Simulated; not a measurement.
The reference is ZrN in the rock salt structure (space group Fm-3m, No. 225; a = 4.595 Å; relaxed with 0.1 eV smearing). Axes: x, y, z lie along the cube axes.

(Cell as relaxed with PBE.)

Levels (PAW): PBE (420 eV, no SOC); r2SCAN (500 eV, without spin-orbit coupling).

Each level relaxes its own structure.

```tsv
base	PBE	r2SCAN
volume per atom	12.13 Å³	12.06 Å³
lattice parameter a	4.595 Å	4.586 Å
band gap	zero	zero
```

The change: biaxial strain +3.75 %, plane normal [110], relaxed out of plane (Cartesian); in-plane vectors clamped, the third vector and the atoms free.

| quantity | PBE | r2SCAN |
|---|---|---|
| energy relative to the base (free energy F) | +48 meV/atom | [?] |
| out-of-plane strain | -2.36 % | [?] |
| shortest interatomic distance | 2.315 Å | [?] |
| mean in-plane stress (compression positive) | -16.0 GPa | [?] |

### Question
Given the PBE results, estimate those of r2SCAN.

### Answer

- energy relative to the base (free energy F), r2SCAN: +50 meV/atom
- out-of-plane strain, r2SCAN: -2.35 %
- shortest interatomic distance, r2SCAN: 2.310 Å
- mean in-plane stress (compression positive), r2SCAN: -16.9 GPa

PBE's energy relative to the base lies 2.5 meV/atom below r2SCAN's; PBE's shortest interatomic distance lies 0.0043 Å above r2SCAN's (0.2 %); PBE's in-plane stress lies 0.9 GPa above r2SCAN's. Neither level is exact; r2SCAN is the comparison here, not a measurement.

A biaxial case was relaxed in a doubled cell and then solved in the primitive one. Whether these cells are dynamically stable was not tested. The final runs are not spin-polarised. An odd electron count without spin: ZrN.
